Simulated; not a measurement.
Base system: BaZrO3 in the cubic perovskite structure (space group Pm-3m, No. 221; a = 4.227 Å). Axes: x, y, z lie along the cube axes.

Level of theory: Kohn–Sham DFT with the PBE functional, run with PAW and 420 eV plane waves, spin-orbit coupling left out.

For the base:

Pressure: 0.01 GPa

It is then changed as follows: biaxial strain −2.00 %, plane normal [111], relaxed out of plane (Cartesian); in-plane vectors clamped, the third vector and the atoms free.

Question: Estimate the effect on the pressure.

Answer: The pressure (mean of the normal stresses, compression positive) increases by 4.01 GPa (0.01 GPa → 4.02 GPa).

Question: Estimate the effect on the out-of-plane strain.

Answer: The out-of-plane strain comes out as +1.53 %.

Question: Estimate the effect on the energy relative to the base.

Answer: The energy goes up by 11 meV/atom.

No phonon test of stability was made.
